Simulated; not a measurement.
System: interstitial H in orthorhombic CsSnBr3 (charge state +1). The step: several atoms move together, H the farthest; the atom moves 3.41 Å along (-0.12, 0.18, 0.31) of the unit cell; the moving atom starts with neighbours Br at 1.47 Å and ends with Br at 1.48 Å. A PBE band (plane-wave PAW, one k-point at (0.250, 0.250, 0.250), 80 host sites, 116 SCF runs with any check of the saddle's order, static, no finite-size correction) gives a forward barrier of 0.36 eV. The saddle point's order was not checked. The charge state is imposed; whether it is stable for some Fermi level was not computed. Sites that were not tried may lie lower. The start lies 0.11 eV above the lowest site run (PBE).

Single points at the band's start and saddle point can refine it. Rough cost of one point, in units of the band's mean SCF on the same machine:

```csv
Level,Cost of one point
"PBE, a 2×2×2 k-point mesh shifted by half a step",about 6
"r2SCAN at 500 eV, one k-point at (0.250, 0.250, 0.250)",about 3
```

### Question
Which of these move the barrier by more than 0.1 eV, and how far does each move it?

### Answer
PBE, a 2×2×2 k-point mesh shifted by half a step: -0.01 eV; r2SCAN at 500 eV, one k-point at (0.250, 0.250, 0.250): -0.29 eV. Each functional is compared with PBE at the same k-points.

The program is a code for electronic structure.
